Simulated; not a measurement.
Step 1 of the relaxation of F on the O site in ferroelectric LiNbO3, charge 0: positions (Å) and forces (eV/Å). Level of theory: PBE, PAW (plane waves to 420 eV). 2×2×2 Γ-centred k-points, spin-polarised from a moment of 1 μB. The relaxation began from the geometry relaxed at the charge before, with small random moves.

```
120
Lattice="-5.1906 8.9903 0.0000 10.3811 0.0000 0.0000 0.0000 0.0000 -14.0147" Properties=species:S:1:pos:R:3:forces:R:3 pbc="T T T"
Li    -0.0729    -0.0235    -3.0309    0.1599    0.0782    0.0308
Li     0.0237    -0.0096   -10.0739   -0.0270    0.0380   -0.0014
Li     2.6436     1.5067    -5.4295   -0.1143   -0.1056   -0.0184
Li     2.5993     1.5142   -12.3990   -0.0446   -0.0320    0.0048
Li    -0.0015     3.0075    -0.7193   -0.0131   -0.0516    0.0274
Li     0.0279     2.9940    -7.7275   -0.0914   -0.0620    0.0785
Nb     0.0054    -0.0380    -7.0073   -0.0998    0.5403    0.3361
Nb     0.0014     0.0155   -14.0035    0.4251    0.0360   -0.1535
Nb     2.6410     1.6040    -2.2874   -0.8082   -1.4754   -0.2714
Nb     2.5872     1.4987    -9.3415    0.1175   -0.0772   -0.0053
Nb     0.0322     2.9915    -4.6334   -1.3200   -0.3945   -1.2342
Nb    -0.0058     3.0054   -11.6628   -0.0160   -0.0018   -0.1912
F      1.9099    -0.0098    -3.8242   -0.2097    0.2092    0.2076
O      3.2330     0.0404   -10.7867    0.0246    0.0919    0.0430
O      1.5712     0.1732    -8.4557    0.1444    0.0061   -0.1675
O      3.5676     0.1818    -1.4711    0.1892    0.1399    0.0374
O      0.9274     1.2890    -1.4523    0.7579    0.3145   -0.4264
O      4.2419     1.2742    -8.4492   -0.1733    0.0173   -0.0481
O     -0.6356     1.5597   -13.1366   -0.1374    0.1628    0.1758
O      0.6257     1.5047    -6.1255    0.1765    0.2353    0.2101
O      1.0127     1.6814   -10.7933    0.0625   -0.1023    0.1026
O      4.1243     1.6339    -3.8173   -0.1386    0.1025    0.3819
O      1.6543     2.7368    -3.8049    1.0207    0.0295    0.7112
O      3.5436     2.7904   -10.7829   -0.1718   -0.0480    0.0891
O      1.9598     3.0361    -8.4568   -0.0168    0.0714    0.0454
O      3.2722     3.0519    -1.4050    0.3169    0.5914    0.2774
O     -1.5915     3.1557    -6.1236    0.1352   -0.0127    0.1708
O      1.5931     3.1926   -13.1161   -0.0346   -0.0638    0.0455
O     -0.9449     4.2878   -13.1230   -0.0384    0.0733   -0.0174
O      0.9478     4.2543    -6.1160    0.1725    0.0337    0.0051
Li     5.1356     0.0003    -3.0385    0.0403    0.0272   -0.0400
Li     5.1702     0.0130   -10.0636    0.0372   -0.0380    0.0421
Li     7.7795     1.4778    -5.3654    0.0470    0.0504   -0.0586
Li     7.7803     1.5168   -12.4352    0.0403    0.0124    0.0254
Li     5.2316     3.0132    -0.6889    0.0646    0.0466    0.0169
Li     5.1375     2.9659    -7.7517    0.0798    0.0010    0.0238
Nb     5.1816    -0.0040    -6.9881   -0.1633   -0.0581   -0.0922
Nb     5.1905     0.0176   -13.9987   -0.1744   -0.2405   -0.1799
Nb     7.7818     1.5022    -2.3163    0.0188    0.2353   -0.2908
Nb     7.8091     1.4449    -9.3724    0.1131    0.2288    0.3172
Nb     5.1713     2.9910    -4.6593    0.3901    0.3030   -0.2924
Nb     5.1905     2.9986   -11.6629    0.0855    0.1319    0.0345
O      7.1340     0.0388    -3.7802    0.0568    0.0198    0.0879
O      8.4341     0.0584   -10.7722    0.0406   -0.0478   -0.0816
O      6.7704     0.1819    -8.4455   -0.0961   -0.1211    0.0995
O      8.7999     0.1858    -1.4477   -0.1227   -0.1717    0.0331
O      6.1248     1.2953    -1.4398   -0.0846   -0.0155    0.0530
O      9.4332     1.2934    -8.4365   -0.1094   -0.0209   -0.1930
O      4.5404     1.5499   -13.1218   -0.0272    0.0811   -0.0136
O      5.8227     1.5314    -6.1204    0.0086    0.0791    0.1243
O      6.1953     1.6808   -10.7800   -0.0045   -0.0637   -0.0808
O      9.3925     1.6632    -3.7623   -0.1493    0.0278    0.0300
O      6.8292     2.7711    -3.7832   -0.0220   -0.0650    0.0597
O      8.7243     2.7999   -10.7851   -0.0068    0.0147   -0.0337
O      7.1264     3.0304    -8.4506   -0.0550   -0.1318   -0.0627
O      8.4283     3.0466    -1.4478   -0.0639   -0.0673   -0.0022
O      3.6231     3.1675    -6.1237   -0.1357    0.0618   -0.0835
O      6.7678     3.1899   -13.1263   -0.0147   -0.0840   -0.0004
O      4.2437     4.3082   -13.1078    0.1211   -0.0006    0.0247
O      6.1351     4.2787    -6.1050   -0.3313   -0.0405    0.2625
Li    -2.5904     4.4797    -3.0195   -0.1155    0.0149   -0.0196
Li    -2.5915     4.5059   -10.1285   -0.0008   -0.0309    0.0612
Li     0.1039     5.9421    -5.4034   -0.0043   -0.0563   -0.0746
Li    -0.0212     6.0003   -12.3864    0.0376    0.0132    0.0229
Li    -2.6202     7.4910    -0.7607    0.0325    0.0809    0.0019
Li    -2.6110     7.4971    -7.8763    0.0270   -0.0389    0.0611
Nb    -2.6492     4.3637    -7.0826    0.3047   -0.2492   -0.1587
Nb    -2.5966     4.5135   -14.0022    0.0013   -0.0692   -0.1875
Nb     0.0072     5.9980    -2.3203    0.1797   -0.0315    0.0299
Nb    -0.0013     5.9916    -9.3208   -0.1750   -0.0653   -0.2106
Nb    -2.4726     7.2567    -4.8183   -1.4646    0.2078   -0.5582
Nb    -2.5951     7.4960   -11.6765    0.0886    0.1056   -0.1422
O     -0.6323     4.5264    -3.7899    0.0165    0.2849    0.2376
O      0.6403     4.5458   -10.7910   -0.0163    0.0231    0.0853
O     -1.0118     4.6589    -8.4477    0.1164    0.1834   -0.0646
O      1.0262     4.6701    -1.4408   -0.0010    0.0417   -0.0573
O     -1.6429     5.7804    -1.4521   -0.0851    0.0007    0.0416
O      1.6454     5.7852    -8.4453    0.2693   -0.0770    0.1711
O     -3.2391     6.0487   -13.1264   -0.0217   -0.0066    0.0294
O     -1.9125     5.9878    -6.1072    0.1166   -0.0600    0.1026
O     -1.5758     6.1805   -10.7853   -0.0777   -0.0223   -0.0766
O      1.5743     6.1706    -3.7957   -0.2227   -0.1689    0.1088
O     -0.9853     7.3120    -3.7665    1.1448   -0.2189    0.7291
O      0.9437     7.2970   -10.7713    0.0797    0.0379   -0.0226
O     -0.6533     7.5337    -8.4439   -0.0967    0.0393    0.0982
O      0.6487     7.5360    -1.4430   -0.0737    0.0159   -0.0339
O     -4.1974     7.6422    -6.1165    0.2629   -0.1631    0.1184
O     -1.0121     7.6728   -13.1328    0.0333    0.0438    0.0057
O     -3.5373     8.7939   -13.1208    0.0587   -0.0177    0.1278
O     -1.6659     8.7878    -6.0502    0.1633   -0.0803   -0.3100
Li     2.5878     4.5430    -3.0757    0.0099    0.0842   -0.0222
Li     2.5904     4.4973   -10.0633    0.0133    0.0231   -0.0217
Li     5.1557     6.0260    -5.4024    0.1059   -0.1226    0.0599
Li     5.1959     6.0075   -12.3919   -0.0208    0.0132    0.0200
Li     2.5945     7.5245    -0.7238   -0.0183   -0.0064    0.0432
Li     2.5925     7.4843    -7.7211   -0.0320    0.0542    0.0059
Nb     2.6028     4.4947    -7.0083   -0.0251    0.0064    0.0388
Nb     2.5964     4.5236   -13.9752   -0.2734    0.2855    0.0940
Nb     5.1530     6.0154    -2.3088    1.3835   -0.0318   -0.3465
Nb     5.1928     5.9998    -9.3256    0.1085   -0.3043   -0.3622
Nb     2.5959     7.5001    -4.6621   -0.2567    0.3741   -0.4203
Nb     2.5881     7.4936   -11.6730   -0.0984   -0.1983    0.0102
O      4.5390     4.5318    -3.7772   -0.1485   -0.0874    0.1855
O      5.8342     4.5355   -10.7790    0.0244    0.0587   -0.0099
O      4.1786     4.6743    -8.4573   -0.1267   -0.1232    0.1200
O      6.2092     4.6803    -1.4569   -0.1543    0.1126    0.0763
O      3.5334     5.7924    -1.4359   -0.5592   -0.0424    0.3087
O      6.8412     5.7870    -8.4353   -0.0093    0.1160   -0.1042
O      1.9416     6.0656   -13.1010    0.0328   -0.1043   -0.0402
O      3.2362     6.0286    -6.1117   -0.0660   -0.0550   -0.0553
O      3.6039     6.1803   -10.7845    0.0369    0.0472    0.0469
O      6.7554     6.1777    -3.7698    0.2324    0.1880   -0.2161
O      4.2202     7.2508    -3.7652    0.3294    0.1283    0.1696
O      6.1437     7.2798   -10.7860   -0.1251   -0.0193    0.0796
O      4.5531     7.5307    -8.4521   -0.1786    0.1323    0.0094
O      5.8479     7.5615    -1.4271   -0.3445   -0.4060   -0.2845
O      1.0058     7.6639    -6.1174    0.0483   -0.1415    0.0699
O      4.1837     7.6862   -13.1202   -0.1885   -0.1186    0.1093
O      1.6437     8.7939   -13.1203    0.0870    0.0798    0.0513
O      3.5388     8.7724    -6.1079   -0.1959   -0.1784    0.0936
```

The cell's energy here lies 0.36 eV above the relaxed end, reached after 13 steps.
